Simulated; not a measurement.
This concerns the energy change on adding H to slab B from H2 (gas). Reaction: cell B + 1/2 H2 (gas) → cell A. Negative: the products are lower in energy.

Cell A: a slab of Mg (hcp, P6₃/mmc) cut along (0001), 55 atoms, hexagonal cell of 9.59 Å (79.6 Å²), symmetry Cm within 0.02 Å, 13.8 Å thick under 16 Å of vacuum, in-plane vectors held at the crystal's; planes from bottom to top: Mg9 × 5 | LiMg8 | H; added, foreign or displaced atoms, above the top plane and within the planes: H in a threefold hollow of the top plane, bound to the Li and two Mg, and Li within the plane with 9 Mg at 3.06–3.31 Å; against B it holds H more, on a cell with nine atoms a plane; spin state with PBE: run without spin, k-point mesh 5×5×1.
```yaml
crystal:
  lattice:
    - [9.58558, 0.00000, 0.00000]
    - [-4.79279, 8.30136, 0.00000]
    - [0.00000, 0.00000, 30.00239]
  atoms:
    - { symbol: Mg, position: [0.11130, 0.22226, 0.26688] }
    - { symbol: Mg, position: [0.22205, 0.11076, 0.35454] }
    - { symbol: Mg, position: [0.11054, 0.22201, 0.44035] }
    - { symbol: Mg, position: [0.22175, 0.11017, 0.52702] }
    - { symbol: Mg, position: [0.11137, 0.22197, 0.61251] }
    - { symbol: Li, position: [0.22926, 0.12519, 0.70200] }
    - { symbol: Mg, position: [0.11096, 0.55547, 0.26678] }
    - { symbol: Mg, position: [0.22208, 0.44467, 0.35453] }
    - { symbol: Mg, position: [0.11131, 0.55560, 0.44023] }
    - { symbol: Mg, position: [0.22162, 0.44501, 0.52654] }
    - { symbol: Mg, position: [0.11098, 0.55595, 0.61236] }
    - { symbol: Mg, position: [0.22260, 0.44129, 0.70055] }
    - { symbol: Mg, position: [0.11112, 0.88890, 0.26689] }
    - { symbol: Mg, position: [0.22252, 0.77786, 0.35447] }
    - { symbol: Mg, position: [0.11111, 0.88889, 0.44046] }
    - { symbol: Mg, position: [0.22124, 0.77726, 0.52614] }
    - { symbol: Mg, position: [0.11196, 0.89058, 0.61415] }
    - { symbol: Mg, position: [0.22283, 0.77692, 0.70002] }
    - { symbol: Mg, position: [0.44430, 0.22226, 0.26688] }
    - { symbol: Mg, position: [0.55584, 0.11105, 0.35448] }
    - { symbol: Mg, position: [0.44480, 0.22201, 0.44035] }
    - { symbol: Mg, position: [0.55556, 0.11074, 0.52614] }
    - { symbol: Mg, position: [0.44393, 0.22197, 0.61251] }
    - { symbol: Mg, position: [0.55691, 0.10914, 0.69787] }
    - { symbol: Mg, position: [0.44444, 0.55554, 0.26681] }
    - { symbol: Mg, position: [0.55592, 0.44467, 0.35453] }
    - { symbol: Mg, position: [0.44456, 0.55580, 0.44033] }
    - { symbol: Mg, position: [0.55673, 0.44501, 0.52654] }
    - { symbol: Mg, position: [0.44442, 0.55550, 0.61216] }
    - { symbol: Mg, position: [0.55202, 0.44129, 0.70055] }
    - { symbol: Mg, position: [0.44445, 0.88875, 0.26683] }
    - { symbol: Mg, position: [0.55559, 0.77785, 0.35452] }
    - { symbol: Mg, position: [0.44451, 0.88882, 0.44014] }
    - { symbol: Mg, position: [0.55524, 0.77715, 0.52609] }
    - { symbol: Mg, position: [0.44332, 0.88843, 0.61123] }
    - { symbol: Mg, position: [0.55648, 0.77962, 0.69856] }
    - { symbol: Mg, position: [0.77785, 0.22236, 0.26677] }
    - { symbol: Mg, position: [0.88854, 0.11105, 0.35448] }
    - { symbol: Mg, position: [0.77759, 0.22185, 0.44009] }
    - { symbol: Mg, position: [0.88852, 0.11074, 0.52614] }
    - { symbol: Mg, position: [0.77811, 0.22288, 0.61096] }
    - { symbol: Mg, position: [0.88556, 0.10914, 0.69787] }
    - { symbol: Mg, position: [0.77784, 0.55547, 0.26678] }
    - { symbol: Mg, position: [0.88861, 0.44389, 0.35449] }
    - { symbol: Mg, position: [0.77762, 0.55560, 0.44023] }
    - { symbol: Mg, position: [0.88908, 0.44483, 0.52570] }
    - { symbol: Mg, position: [0.77830, 0.55595, 0.61236] }
    - { symbol: Mg, position: [0.88746, 0.44159, 0.70000] }
    - { symbol: Mg, position: [0.77764, 0.88875, 0.26683] }
    - { symbol: Mg, position: [0.88867, 0.77786, 0.35447] }
    - { symbol: Mg, position: [0.77765, 0.88882, 0.44014] }
    - { symbol: Mg, position: [0.88935, 0.77726, 0.52614] }
    - { symbol: Mg, position: [0.77845, 0.88843, 0.61123] }
    - { symbol: Mg, position: [0.88742, 0.77692, 0.70002] }
    - { symbol: H, position: [0.33345, 0.33356, 0.72604] }
```

Cell B: a slab of Mg (hcp, P6₃/mmc) cut along (0001), 54 atoms, hexagonal cell of 9.59 Å (79.6 Å²), symmetry P3m1 within 0.02 Å, 13.0 Å thick under 16 Å of vacuum, in-plane vectors held at the crystal's; planes from bottom to top: Mg9 × 5 | LiMg8; added, foreign or displaced atoms, within the planes: Li bound to 9 Mg at 3.14–3.19 Å; spin state with PBE: run without spin, k-point mesh 5×5×1.
```xyz
54
Lattice="9.5856 0.0000 0.0000 -4.7928 8.3014 0.0000 0.0000 0.0000 28.9916" Properties=species:S:1:pos:R:3 pbc="T T T"
Mg     0.0018     1.8437     7.9982
Mg     1.5976     0.9224    10.6313
Mg    -0.0014     1.8455    13.2087
Mg     1.5976     0.9224    15.8026
Mg     0.0037     1.8426    18.3841
Li     1.5976     0.9224    20.9266
Mg    -1.6000     4.6105     7.9940
Mg    -0.0004     3.6901    10.6296
Mg    -1.5972     4.6121    13.2040
Mg    -0.0013     3.6912    15.7879
Mg    -1.5923     4.6149    18.3589
Mg    -0.0038     3.6838    20.9919
Mg    -3.1952     7.3811     7.9982
Mg    -1.5973     6.4559    10.6296
Mg    -3.1952     7.3774    13.2087
Mg    -1.5967     6.4546    15.7879
Mg    -3.1952     7.3833    18.3841
Mg    -1.6044     6.4561    20.9919
Mg     3.1934     1.8437     7.9982
Mg     4.7935     0.9224    10.6296
Mg     3.1966     1.8455    13.2087
Mg     4.7950     0.9226    15.7879
Mg     3.1915     1.8426    18.3841
Mg     4.7898     0.9285    20.9919
Mg     1.5976     4.6154     7.9950
Mg     3.1956     3.6901    10.6296
Mg     1.5976     4.6114    13.2059
Mg     3.1965     3.6912    15.7879
Mg     1.5976     4.6122    18.3605
Mg     3.1990     3.6838    20.9919
Mg     0.0030     7.3772     7.9950
Mg     1.5976     6.4566    10.6327
Mg    -0.0004     7.3792    13.2059
Mg     1.5976     6.4566    15.7818
Mg     0.0003     7.3788    18.3605
Mg     1.5976     6.4566    21.0036
Mg     6.3904     1.8475     7.9940
Mg     7.9872     0.9224    10.6296
Mg     6.3904     1.8443    13.2040
Mg     7.9858     0.9226    15.7879
Mg     6.3904     1.8386    18.3589
Mg     7.9910     0.9285    20.9919
Mg     4.7952     4.6105     7.9940
Mg     6.3904     3.6895    10.6319
Mg     4.7924     4.6121    13.2040
Mg     6.3904     3.6895    15.7811
Mg     4.7875     4.6149    18.3589
Mg     6.3904     3.6895    20.9980
Mg     3.1921     7.3772     7.9950
Mg     4.7925     6.4559    10.6296
Mg     3.1956     7.3792    13.2059
Mg     4.7919     6.4546    15.7879
Mg     3.1949     7.3788    18.3605
Mg     4.7996     6.4561    20.9919
```

Reference: an isolated H2 molecule (singlet) in a box of 11 × 11 × 13 Å.

Computed with an electronic-structure code (plane waves, PAW), the program's default PAW set, cutoff 420 eV, 500 eV for r2SCAN. The structures are at rest with PBE, within the held lattices; other levels are single points on them. Neutral cells; Fermi-Dirac smearing of at most 0.10 eV in the solids, energies taken to zero width. The lattices are those relaxed with PBE, so at other levels the solids can be strained, which adds to the spread. Larger cells are relaxed from a start prepared with the learned potential CHGNet, on a coarser mesh till forces fall under 0.03 eV/Å, which some starts already meet. A dispersion term (D3(BJ), or D4 for r2SCAN) was computed beside these levels and is taken off wherever the name lacks it. The PAW files were made for PBE and serve at the other functionals too. Space groups of crystals are read within 0.01 Å. Static lattices, no vibrational contributions. The structures are the rest points that the relaxations reached, not proven lowest. Values are for these cell sizes. Cell A has symmetry Cm within 0.02 Å and got no random move, so less symmetric positions, which may lie lower, weren't tried. Cell B has symmetry P3m1 within 0.02 Å and got no random move, so less symmetric positions, which may lie lower, weren't tried.

Levels: PBE, PBE+D3(BJ), RPBE, r2SCAN.

Q: Do the levels agree on the sign?

A: downhill: PBE (-0.14), PBE+D3(BJ) (-0.20), r2SCAN (-0.20); too close to call: RPBE (-0.05) (values in eV; within 0.05 eV of zero counts as too close to call). The levels shown span 0.15 eV, from PBE+D3(BJ) (-0.20) to RPBE (-0.05).

The program is a quantum-chemistry and plane-wave code.
